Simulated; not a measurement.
Carrier doping in LaAlO3

The parent structure is LaAlO$_{3}$ in the cubic perovskite structure (space group Pm-3m, No. 221; a = 3.8124 Å).

Carriers are added at fixed cell with a uniform background; the Fermi–Dirac width is that of 300 K. All runs are without spin polarisation; magnetic states, which heavy hole doping of the flat O 2p bands can favour, were not tried.

Levels (PAW): PBE (420 eV, scalar-relativistic without spin-orbit coupling); r2SCAN (500 eV, no SOC).

The base cell above is that of PBE; each level relaxes its own structures.

Notes on the quantities. Fermi level from band edge: Fermi level relative to the doped band's edge (positive inside the band; to 0.05 eV).

```csv
case,"Fermi level from band edge, PBE","Fermi level from band edge, r2SCAN"
electrons 5.0×10^21 cm⁻³,+0.80 eV,+0.85 eV
electrons 7.0×10^21 cm⁻³,+1.00 eV,+1.05 eV
electrons 1.0×10^22 cm⁻³,+1.20 eV,+1.25 eV
electrons 2.0×10^22 cm⁻³,+1.85 eV,+1.90 eV
holes 5.0×10^21 cm⁻³,+0.15 eV,+0.15 eV
holes 7.0×10^21 cm⁻³,+0.15 eV,+0.20 eV
holes 1.0×10^22 cm⁻³,+0.20 eV,+0.20 eV
holes 2.0×10^22 cm⁻³,+0.30 eV,+0.30 eV
```

The two levels differ by at most about 0.05 eV. Near ties aside, they put the cases in the same order.

Carriers are added with a uniform compensating background; total energy and stress of such cells depend on the potential's zero and are not compared; many-body gap narrowing is missing at this level. Whether these cells are dynamically stable was not tested. Many cubic perovskites are stable only at high temperature; tilts and polar distortions were not tested.
